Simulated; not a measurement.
What tensor shear ε_xy = +0.29 % does to InAs

Consider InAs in the zinc blende structure (space group F-43m, No. 216; a = 6.087 Å). Axes: x, y, z lie along the cube axes.

Now apply this change: tensor shear ε_xy = +0.29 % (engineering shear γ = 0.0058), atoms relaxed at fixed cell.

All numbers come from plane-wave PAW DFT at the PBEsol level (unnamed code 420 eV), without spin-orbit coupling. Γ-centred 9×9×9 mesh, Fermi–Dirac width 0.05 eV.

- Volume per atom = 28.20 Å³ (base 28.20 Å³)
- Space group = Imm2 (No. 44) (base F-43m (No. 216))
- Energy relative to the base (free energy F) = +0.1 meV/atom
- Pressure (mean of the normal stresses, compression positive) = 0.0 GPa (base 0.0 GPa)
- Band gap = zero (base zero)
- Valley order (the lowest conduction-band minima on the path, energy above the VBM, named in the base's zone) = Γ 0.02 eV; L along [1-11] 0.81 eV; L along [11-1] 0.86 eV; X along [001] 1.48 eV
- Stress (xx, yy, zz, yz, xz, xy; compression positive) = (0.0, 0.0, 0.0, 0.0, 0.0, -0.2) GPa (rough)

Cost of the whole job for the changed cell (relaxation, final SCF and bands): around 40 core-seconds (rough).

Without a gap, meshes like the base's 9×9×9 leave anisotropic stresses uncertain by several tenths of a GPa, and small strain energies with them. The cells carry an imposed strain or load. Whether these cells are dynamically stable was not tested. All final runs are without spin polarisation. Gaps under 0.05 eV, about the width of the smearing, are given as zero. The zero gap is a failure of PBEsol: real InAs is a semiconductor. Here the s-like level at Γ, normally the conduction-band minimum, falls below the p-like valence top, so the Γ entry in the valley order is a p-like level split off by the shear.
